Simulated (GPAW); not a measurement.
```
CELL_PARAMETERS angstrom
      3.78830     2.18717     2.48184
     -3.78830     2.18717     2.48184
      0.00000    -4.37435     2.48184
ATOMIC_POSITIONS crystal
  Rb 0.49425 0.50016 0.49619
  Ru 0.99751 0.00222 0.00333
  F  0.26804 0.25590 0.93024
  F  0.73294 0.73454 0.08646
  F  0.92180 0.25820 0.25730
  F  0.07542 0.73816 0.74006
  F  0.26426 0.92290 0.25183
  F  0.74579 0.08792 0.73459
```
Moments meant for the start (each program seeds them in its own way; μB, in the order of the atoms Rb Ru F F F F F F): 0.0 2.0 0.0 0.0 0.0 0.0 0.0 0.0.

Method: LDA (Perdew-Wang 92), GPAW PAW datasets LDA (gpaw-data 1.0.1) (plane waves; GPAW).

The set-up and first iterations of a GPAW log for RbRuF6 (P1, 8 atoms in the cell):

```
Input parameters:
  convergence: {bands: -2,
                density: 1e-05}
  kpts: [3 3 3]
  maxiter: 100
  mode: {ecut: 950.0,
         name: pw}
  nbands: -4
  occupations: {fixmagmom: False,
                name: fermi-dirac,
                width: 0.05}
  spinpol: True
  symmetry: {symmorphic: False,
             tolerance: 0.0005}

species:
  Rb:
    name: Rubidium
    Z: 37.0
    valence: 9
    core: 28
    charge: 0.0
    file: Rb.LDA.gz

    # Using partial waves for Rb as LCAO basis

  Ru:
    name: Ruthenium
    Z: 44.0
    valence: 16
    core: 28
    charge: 0.0
    file: Ru.LDA.gz

    # Using partial waves for Ru as LCAO basis

  F:
    name: Fluorine
    Z: 9.0
    valence: 7
    core: 2
    charge: 0.0
    file: F.LDA.gz

    # Using partial waves for F as LCAO basis

Reference energy: -220323.924419  # eV

Spin-polarized calculation.
Initial magnetic moment: 2.000000

Convergence criteria:
   [... lines left out ...]

Hamiltonian:
  XC and Coulomb potentials evaluated on a 72*72*72 grid
  External potential:
    NoExternalPotential

Number of atoms: 8
Number of atomic orbitals: 42
Number of bands in calculation: 38
Number of valence electrons: 67
Bands to converge: 36

Density initialized from atomic densities
  38 bands from LCAO basis set

Atomic positions and initial magnetic moments

Positions:
   0 Rb    -0.022396    0.004449    3.699408    ( 0.0000,  0.0000,  0.0000)
   1 Ru    -0.017873   -0.015179    0.007607    ( 0.0000,  0.0000,  2.0000)
   2 F      0.045979   -2.923261    3.609059    ( 0.0000,  0.0000,  0.0000)
   3 F     -0.006061    2.831441    3.856605    ( 0.0000,  0.0000,  0.0000)
   4 F      2.513913    1.455328    3.567118    ( 0.0000,  0.0000,  0.0000)
   5 F     -2.510655   -1.457821    3.855895    ( 0.0000,  0.0000,  0.0000)
   6 F     -2.495119    1.494901    3.571340    ( 0.0000,  0.0000,  0.0000)
   7 F      2.492218   -1.389855    3.892269    ( 0.0000,  0.0000,  0.0000)

Unit cell:
           periodic     x           y           z      points  spacing
  1. axis:    yes    3.788296    2.187174    2.481838    36     0.1367
  2. axis:    yes   -3.788296    2.187174    2.481838    36     0.1367
  3. axis:    yes    0.000000   -4.374348    2.481838    36     0.1367

  Lengths:   5.029357   5.029357   5.029358
  Angles:   97.743055  97.743055  97.743047

Effective grid spacing dv^(1/3) = 0.1383
     iter     time        total  log10-change:  magmom
                         energy   eigst   dens
iter:   1 --:--:--   -46.248747   +0.10           +1.9945
iter:   2 --:--:--   -45.492295   -0.97  -1.27    +2.6944
iter:   3 --:--:--   -43.459175   -0.46  -1.33    +3.0072
iter:   4 --:--:--   -43.437989   -1.70  -1.63    +2.9365
iter:   5 --:--:--   -43.826368   -1.33  -1.67    +2.9346
iter:   6 --:--:--   -43.436029   -1.00  -1.87    +2.9805
iter:   7 --:--:--   -43.359354   -2.79  -2.01    +2.9868
iter:   8 --:--:--   -43.325450   -2.11  -2.17    +2.9985
iter:   9 --:--:--   -43.319791   -2.77  -2.51    +3.0021
iter:  10 --:--:--   -43.318376c  -2.77  -2.75    +3.0004
iter:  11 --:--:--   -43.318953c  -3.41  -3.30    +2.9997
iter:  12 --:--:--   -43.318416c  -4.36  -3.15    +2.9999
iter:  13 --:--:--   -43.318279c  -4.49  -3.31    +3.0000
iter:  14 --:--:--   -43.318595c  -4.07  -3.42    +2.9999
iter:  15 --:--:--   -43.318240c  -4.12  -3.28    +2.9999
iter:  16 --:--:--   -43.318233c  -4.94  -3.66    +2.9999
iter:  17 --:--:--   -43.318284c  -4.76  -3.72    +2.9999
```

Task: How does the run end?

Result: The run converged in 26 iterations. Its thresholds were met; that alone does not show that basis and mesh suffice. It ends on: free energy E − TS (from the program's reference atoms) -43.3182 eV; top of the valence band (on the code's own zero) 0.41 eV; gap on the k-point mesh 0.98 eV; largest force (vector length) 1.636 eV/Å; size of the cell's spin moment 3.00 μB; site moments (μB, in the program's spheres or projections) Rb 0.00, Ru 2.05, F 0.10, F 0.11, F 0.13, F 0.11, F 0.11, F 0.12. The log goes on:

```
iter:  18 --:--:--   -43.318217c  -4.67  -3.69    +2.9999
iter:  19 --:--:--   -43.318218c  -6.39  -4.55    +2.9999
iter:  20 --:--:--   -43.318218c  -7.46c -4.66    +2.9999
iter:  21 --:--:--   -43.318219c  -6.69  -4.68    +2.9999
iter:  22 --:--:--   -43.318218c  -6.65  -4.63    +2.9999
iter:  23 --:--:--   -43.318218c  -7.23  -4.92    +2.9999
iter:  24 --:--:--   -43.318218c  -7.01  -4.93    +2.9999
iter:  25 --:--:--   -43.318218c  -6.80  -4.94    +2.9999
iter:  26 --:--:--   -43.318218c  -7.45c -5.05c   +2.9999
Converged after 26 iterations.

Dipole moment: (-0.248761, -0.428486, 0.664224) |e|*Ang

Total magnetic moment: (0.000000, 0.000000, 2.999934)
Local magnetic moments:
   0 Rb ( 0.000000,  0.000000,  0.002994)
   1 Ru ( 0.000000,  0.000000,  2.048656)
   2 F  ( 0.000000,  0.000000,  0.104345)
   3 F  ( 0.000000,  0.000000,  0.106082)
   4 F  ( 0.000000,  0.000000,  0.128496)
   5 F  ( 0.000000,  0.000000,  0.108951)
   6 F  ( 0.000000,  0.000000,  0.114166)
   7 F  ( 0.000000,  0.000000,  0.115888)

Energy contributions relative to reference atoms: (reference = -220323.924419)

Kinetic:        +36.614189
Potential:      -41.140239
External:        +0.000000
XC:             -37.911800
Entropy (-ST):   -0.000039
Local:           -0.880349
SIC:             +0.000000
--------------------------
Free energy:    -43.318237
Extrapolated:   -43.318218

Spin contamination: 0.028224 electrons
Showing only first 2 kpts
                      Up                     Down
   [... lines left out ...]
Fermi level: 0.90680
Gap: 0.984 eV
Direct gap: 0.991 eV
   [... lines left out ...]
  1 Ru    0.77927    0.38762   -1.38578
  2 F    -0.17323    0.04921   -0.18527
  3 F    -0.07889    0.82245    0.55350
  4 F    -0.60036   -0.37880    0.44156
  5 F    -0.25316   -0.14516    0.20576
  6 F     0.13377   -0.39384    0.07005
  7 F     0.19169   -0.30452    0.20576

Stress tensor:
     0.013601    -0.001655     0.003701
    -0.001655     0.025007     0.009061
     0.003701     0.009061     0.021889
Stress (GPa, Voigt): [ 2.1791  4.0065  3.507   1.4518  0.593  -0.2651]
```

For comparison: a first run was changed to give this one (atoms moved at random), and from it to this one the free energy rises by 9.4 meV/atom, the largest force goes from 0.120 to 1.636 eV/Å, the gap on the mesh goes from 1.006 to 0.984 eV and the size of the net moment stays at 0.37 μB/atom.

The starting cell comes from a database of computed structures (which also holds hypothetical and non-ambient phases and stackings), without a prior relaxation at this level. Its lattice was rescaled by a random factor within 2.5 % of one. For this run, on top of that: atoms moved at random. With one magnetic atom in the cell only a parallel order is possible. Forces in this geometry exceed 1 eV/Å.

The run was DFT LDA (Perdew-Wang 92), plane waves, GPAW PAW datasets LDA (gpaw-data 1.0.1). Main settings of its input:

```
key                             value
-------------------  ----------------
spinpol                          true
mode                               pw
ecut                           950 eV
xc                                LDA
kpts                            3 3 3
mesh shift (steps)              0 0 0
occupations.name          fermi-dirac
occupations.width             0.05 eV
nbands                             -4
convergence.density  1e-05 e/electron
convergence.bands                  -2
symmetry.symmorphic             false
```
